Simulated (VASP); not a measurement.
**AlN: energy against the displacement of an atom**

AlN (zinc blende, F-43m, 10.266 Å³/atom and stress up to 0.11 GPa in the relaxed cell, cube axes along x, y and z) under a displacement u of the N atom at (1.087, 1.087, 1.087) Å, one of 2 in the cell, and of all its periodic images, along (0, 0, 1). LDA in VASP (plane waves, PAW), 600 eV, 12×12×12 Γ-centred mesh, Gaussian smearing 0.05 eV; the cell and the other atoms are held.

Here q stands for square of the displacement and y for E less E0.

| square of the displacement (Å²) | E less E0 (meV/cell) |
|---|---|
| 0.0000 | 0.0 |
| 0.0004 | 3.0 |
| 0.0016 | 12.1 |
| 0.0049 | 36.9 |
| 0.0324 | ? |

Taking a straight line for y over the 4 complete rows: Means: q 0.0017250, y 13.00. About the means, the sum of products is 0.11167 and the sum of squares of q is 1.4827e-5; the slope is their ratio. Least squares gives y = 0.01 + 7531·q. Residuals (row less fit): -0.01, -0.02, 0.04, -0.01; standard error 0.03 (degrees of freedom: 2). By symmetry, u and −u have the same energy. Twice the slope is the force constant of this zone-centre displacement, 15.06 ± 0.02 eV/Å².

Estimate the missing y (q = 0.0324); what did the run itself give?

y = 0.01 + 7531 × 0.0324 = 244.01 meV/cell. The calculation gives 240.7 meV/cell, 3.31 meV/cell below the prediction (1.4 % of the range of y in the table). The row lies outside the fitted rows, so this is an extrapolation. The scatter of the fitted rows lies at the last printed digit.

A polynomial of degree 2 through the 6 other runs of the series gives 240.7 there, so most of the miss is curvature that the fit leaves out. AlN is here a metastable form; wurtzite is the usual one. Rows are the converged runs of the series near zero and its far end, less any whose ions stayed unrelaxed beside relaxed ones; series whose fitted rows scatter by over a few per cent of the range, as at a crossing or softening among them, aren't shown in this form. Most that stay on the fit to the last digits aren't either.
